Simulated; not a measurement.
Start of a relaxation of Zn(O,S) alloy cell Zn12O11S (wurtzite start), prepared with a machine-learned potential:

```
CELL_PARAMETERS angstrom
     10.00721     0.00000     0.00000
     -5.00361     8.66799     0.00059
      0.00000     0.00074    10.76185
ATOMIC_POSITIONS crystal
  Zn 0.10995 0.21881 0.99654
  Zn 0.09623 0.23780 0.50557
  Zn 0.11061 0.55844 0.99637
  Zn 0.14060 0.56816 0.51098
  Zn 0.11120 0.88906 0.99507
  Zn 0.09487 0.85640 0.50783
  Zn 0.44219 0.21881 0.99654
  Zn 0.47490 0.23780 0.50557
  Zn 0.44539 0.55745 0.99667
  Zn 0.44523 0.55712 0.47122
  Zn 0.44313 0.88975 0.00409
  Zn 0.44572 0.88855 0.49896
  Zn 0.77746 0.22158 0.99597
  Zn 0.76338 0.19344 0.51166
  Zn 0.78116 0.55844 0.99637
  Zn 0.76089 0.56816 0.51098
  Zn 0.77996 0.88975 0.00409
  Zn 0.77616 0.88855 0.49896
  Zn 0.22178 0.11023 0.22921
  Zn 0.22171 0.11008 0.73973
  Zn 0.22013 0.44407 0.23935
  Zn 0.19748 0.43136 0.76313
  Zn 0.22149 0.77735 0.24879
  Zn 0.22589 0.78083 0.75367
  Zn 0.55644 0.11163 0.24839
  Zn 0.55462 0.10814 0.75565
  Zn 0.55727 0.44407 0.23935
  Zn 0.56721 0.43136 0.76313
  Zn 0.55672 0.78010 0.24486
  Zn 0.56929 0.80525 0.75869
  Zn 0.88852 0.11163 0.24839
  Zn 0.88685 0.10814 0.75565
  Zn 0.88876 0.44418 0.22824
  Zn 0.88839 0.44345 0.74526
  Zn 0.88919 0.77735 0.24879
  Zn 0.88827 0.78083 0.75367
  O  0.10750 0.22211 0.18260
  O  0.10250 0.21862 0.69363
  O  0.11429 0.55943 0.18195
  O  0.11118 0.55939 0.69740
  O  0.10854 0.88375 0.18265
  O  0.10805 0.88277 0.69496
  O  0.44795 0.22211 0.18260
  O  0.44946 0.21862 0.69363
  O  0.44497 0.55661 0.18650
  S  0.44480 0.55627 0.68817
  O  0.44335 0.88981 0.19013
  O  0.44407 0.89423 0.68838
  O  0.77552 0.21771 0.18252
  O  0.77526 0.21719 0.69854
  O  0.77847 0.55943 0.18195
  O  0.78154 0.55939 0.69740
  O  0.77980 0.88981 0.19013
  O  0.78350 0.89423 0.68838
  S  0.22156 0.10979 0.44497
  O  0.22190 0.11047 0.93354
  O  0.22291 0.44739 0.42761
  O  0.21965 0.44315 0.94741
  O  0.22897 0.77756 0.43781
  O  0.22449 0.77991 0.93974
  O  0.55547 0.10496 0.43664
  O  0.55471 0.10918 0.94141
  O  0.55781 0.44739 0.42761
  O  0.55683 0.44315 0.94741
  O  0.55857 0.78380 0.43202
  O  0.55843 0.78353 0.94575
  O  0.88282 0.10496 0.43664
  O  0.88781 0.10918 0.94141
  S  0.88891 0.44449 0.44444
  O  0.88870 0.44406 0.93709
  O  0.88192 0.77756 0.43781
  O  0.88876 0.77991 0.93974
```

The numbers are results of PBE (plane waves to 420 eV, PAW), not measurements. Scalar-relativistic, without spin–orbit coupling. Its k-point mesh 2×2×2, Fermi–Dirac width 0.01 eV.

Held fixed: nothing of the cell; free forces relaxed under 0.03 eV/Å.

**Question.** What does it relax into, and how much energy is released?

**Answer.** The energy falls by 0.086 eV, and the end has space group Cm, which the start had and the run cannot lower.

```
CELL_PARAMETERS angstrom
      9.97383     0.00000     0.00000
     -4.98692     8.63930     0.00141
      0.00000     0.00175    10.74530
ATOMIC_POSITIONS crystal
  Zn 0.10913 0.21919 0.99647
  Zn 0.09852 0.23633 0.50561
  Zn 0.11146 0.55882 0.99618
  Zn 0.13690 0.56615 0.51025
  Zn 0.11067 0.88800 0.99488
  Zn 0.09726 0.86118 0.50809
  Zn 0.44340 0.21919 0.99647
  Zn 0.47115 0.23633 0.50561
  Zn 0.44526 0.55718 0.99878
  Zn 0.44470 0.55607 0.47075
  Zn 0.44331 0.88999 0.00471
  Zn 0.44589 0.88815 0.49927
  Zn 0.77698 0.22062 0.99617
  Zn 0.76563 0.19793 0.51041
  Zn 0.78070 0.55882 0.99618
  Zn 0.76258 0.56615 0.51025
  Zn 0.78001 0.88999 0.00471
  Zn 0.77559 0.88815 0.49927
  Zn 0.22158 0.10983 0.22788
  Zn 0.22230 0.11126 0.74347
  Zn 0.21849 0.44310 0.24070
  Zn 0.20131 0.43338 0.76219
  Zn 0.22059 0.77710 0.25026
  Zn 0.22612 0.78028 0.75297
  Zn 0.55683 0.11235 0.24992
  Zn 0.55453 0.10831 0.75463
  Zn 0.55794 0.44310 0.24070
  Zn 0.56540 0.43338 0.76219
  Zn 0.55706 0.78079 0.24406
  Zn 0.56758 0.80182 0.75960
  Zn 0.88886 0.11235 0.24992
  Zn 0.88712 0.10831 0.75463
  Zn 0.88870 0.44407 0.22699
  Zn 0.88850 0.44367 0.74769
  Zn 0.88984 0.77710 0.25026
  Zn 0.88749 0.78028 0.75297
  O  0.10750 0.22157 0.18249
  O  0.10377 0.21996 0.69342
  O  0.11386 0.55939 0.18181
  O  0.11097 0.55814 0.69639
  O  0.10865 0.88396 0.18249
  O  0.10869 0.88404 0.69485
  O  0.44740 0.22157 0.18249
  O  0.44952 0.21996 0.69342
  O  0.44471 0.55609 0.18816
  S  0.44498 0.55663 0.68437
  O  0.44285 0.89003 0.19102
  O  0.44523 0.89337 0.68868
  O  0.77578 0.21822 0.18276
  O  0.77565 0.21796 0.69685
  O  0.77886 0.55939 0.18181
  O  0.78050 0.55814 0.69639
  O  0.78052 0.89003 0.19102
  O  0.78147 0.89337 0.68868
  S  0.22171 0.11008 0.44000
  O  0.22206 0.11079 0.93509
  O  0.22178 0.44671 0.42871
  O  0.22013 0.44326 0.94628
  O  0.22736 0.77693 0.43959
  O  0.22500 0.78004 0.93931
  O  0.55594 0.10625 0.43849
  O  0.55475 0.10892 0.94053
  O  0.55826 0.44671 0.42871
  O  0.55647 0.44326 0.94628
  O  0.55802 0.78270 0.43124
  O  0.55811 0.78289 0.94607
  O  0.88364 0.10625 0.43849
  O  0.88750 0.10892 0.94053
  S  0.88911 0.44488 0.43964
  O  0.88861 0.44390 0.93791
  O  0.88290 0.77693 0.43959
  O  0.88838 0.78004 0.93931
```
